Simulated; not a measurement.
Start from NaCl in the rock salt structure (space group Fm-3m, No. 225; a = 5.602 Å).

Levels (PAW): PBEsol (420 eV, no spin-orbit coupling); HSE06 (420 eV, scalar-relativistic without spin-orbit coupling).

Its gap is 5.01 eV with PBEsol and 6.57 eV with HSE06.

One thing is altered: Li replaces 50.0 % of the Na, ordered in a cell of 8 atoms (starting symmetry P4/nmm) and fully relaxed.

With PBEsol the gap becomes 5.33 eV.

Q: If the HSE06 correction stayed the same, what would the HSE06 gap be, and what does the HSE06 run give?

A: A rigid correction of +1.56 eV gives 6.89 eV. The HSE06 run gives 6.89 eV, so the two effects roughly add.

Single points use the geometry relaxed with PBEsol. These are small ordered cells, not random alloys; other orderings at the same x differ. No phonon test of stability was made.
